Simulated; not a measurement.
System: Rb vacancy in RbBr (Fm-3m) (charge state -1). Method: PBE, PAW (plane waves to 420 eV).

Cell of 64 host sites held at the relaxed PBE lattice; the Γ point alone; Fermi-Dirac width 0.01 eV, spin-restricted; finite-size errors left in. Static, classical nuclei. The charge state is imposed; whether it is stable for some Fermi level was not computed. Forms of the defect that were not tried may lie lower.

Barriers: single points on a 2×2×2 k-point mesh shifted by half a step at the bands' geometries.

Relaxed starting cell (atoms counted from 1):

```
CELL_PARAMETERS angstrom
     14.02705     0.00000     0.00000
      0.00000    14.02705     0.00000
      0.00000     0.00000    14.02705
ATOMIC_POSITIONS crystal
  Rb 0.99997 0.00012 0.50011
  Rb 0.99993 0.50002 0.00007
  Rb 0.99998 0.50016 0.50007
  Rb 0.49993 0.99984 0.00008
  Rb 0.49991 0.00002 0.50003
  Rb 0.49991 0.49987 0.00011
  Rb 0.50000 0.50004 0.50014
  Br 0.26137 0.99989 0.00009
  Br 0.25187 0.00003 0.50004
  Br 0.25184 0.49991 0.00011
  Br 0.25077 0.50001 0.50009
  Br 0.73850 0.99988 0.00009
  Br 0.74798 0.00003 0.50007
  Br 0.74798 0.49990 0.00011
  Br 0.74923 0.50002 0.50014
  Rb 0.99986 0.24501 0.24499
  Rb 0.00007 0.24509 0.75511
  Rb 0.99983 0.75520 0.24496
  Rb 0.99988 0.75530 0.75527
  Rb 0.49993 0.24876 0.24882
  Rb 0.49997 0.24884 0.75126
  Rb 0.49981 0.75112 0.24895
  Rb 0.49991 0.75126 0.75130
  Br 0.25087 0.25095 0.25102
  Br 0.25101 0.25099 0.74912
  Br 0.25075 0.74899 0.25109
  Br 0.25086 0.74909 0.74914
  Br 0.74895 0.25092 0.25102
  Br 0.74901 0.25102 0.74909
  Br 0.74887 0.74902 0.25113
  Br 0.74894 0.74911 0.74916
  Rb 0.24467 0.99999 0.24494
  Rb 0.24485 0.00004 0.75515
  Rb 0.24867 0.49995 0.24892
  Rb 0.24871 0.50004 0.75129
  Rb 0.75492 0.99995 0.24503
  Rb 0.75500 0.00011 0.75516
  Rb 0.75106 0.49999 0.24892
  Rb 0.75112 0.50003 0.75135
  Br 0.99979 0.00013 0.26156
  Br 0.99992 0.00019 0.73863
  Br 0.99983 0.50005 0.25201
  Br 0.99994 0.50019 0.74815
  Br 0.49978 0.99992 0.25197
  Br 0.49993 0.00003 0.74812
  Br 0.49991 0.49997 0.25091
  Br 0.49992 0.50006 0.74933
  Rb 0.24488 0.24481 0.00010
  Rb 0.24891 0.24886 0.50006
  Rb 0.24478 0.75500 0.00011
  Rb 0.24876 0.75118 0.50013
  Rb 0.75515 0.24476 0.00004
  Rb 0.75120 0.24886 0.50005
  Rb 0.75496 0.75502 0.00012
  Rb 0.75113 0.75120 0.50015
  Br 0.00000 0.26145 0.00003
  Br 0.00007 0.25209 0.50013
  Br 0.99986 0.73860 0.00011
  Br 0.99995 0.74820 0.50010
  Br 0.50001 0.25181 0.00008
  Br 0.50003 0.25079 0.50001
  Br 0.49987 0.74792 0.00012
  Br 0.49993 0.74926 0.50012
```
Cell charge -1.

End state 1 differs by these moves (Å; atoms that move under 0.08 Å are left out):

| atom | element | Δx | Δy | Δz |
|---|---|---|---|---|
| 1 | Rb | 0.00 | 0.08 | -0.06 |
| 2 | Rb | 0.00 | -0.06 | 0.08 |
| 3 | Rb | 0.00 | -0.06 | -0.06 |
| 8 | Br | -0.15 | 0.00 | 0.00 |
| 12 | Br | 0.15 | 0.00 | 0.00 |
| 16 | Rb | 0.00 | -3.35 | -3.35 |
| 17 | Rb | 0.00 | 0.08 | -0.06 |
| 18 | Rb | 0.00 | -0.06 | 0.08 |
| 19 | Rb | 0.00 | -0.06 | -0.06 |
| 24 | Br | 0.15 | 0.00 | 0.00 |
| 28 | Br | -0.15 | 0.00 | 0.00 |
| 32 | Rb | 0.00 | 0.08 | 0.08 |
| 33 | Rb | 0.05 | 0.02 | -0.06 |
| 34 | Rb | -0.06 | -0.06 | 0.03 |
| 36 | Rb | 0.00 | 0.08 | 0.08 |
| 37 | Rb | -0.05 | 0.03 | -0.06 |
| 38 | Rb | 0.05 | -0.06 | 0.03 |
| 40 | Br | 0.00 | -0.15 | -0.15 |
| 41 | Br | 0.00 | -0.02 | 0.17 |
| 42 | Br | 0.00 | 0.17 | -0.02 |
| 48 | Rb | 0.00 | 0.08 | 0.08 |
| 49 | Rb | -0.05 | 0.03 | -0.06 |
| 50 | Rb | 0.05 | -0.06 | 0.03 |
| 52 | Rb | 0.00 | 0.09 | 0.08 |
| 53 | Rb | 0.06 | 0.03 | -0.06 |
| 54 | Rb | -0.06 | -0.06 | 0.03 |
| 56 | Br | 0.00 | -0.15 | -0.15 |
| 57 | Br | 0.00 | -0.02 | 0.17 |
| 58 | Br | 0.00 | 0.17 | -0.01 |

Problem. Estimate the forward and backward barriers to end state 1 that PBE, PAW returns for this input.

Solution. forward 0.60 eV, backward 0.60 eV; at the saddle point atom 16 has neighbours 2 Br at 3.16 Å. The saddle point's order was not checked, and it lies on a symmetry element of the cell, where a band can be held.
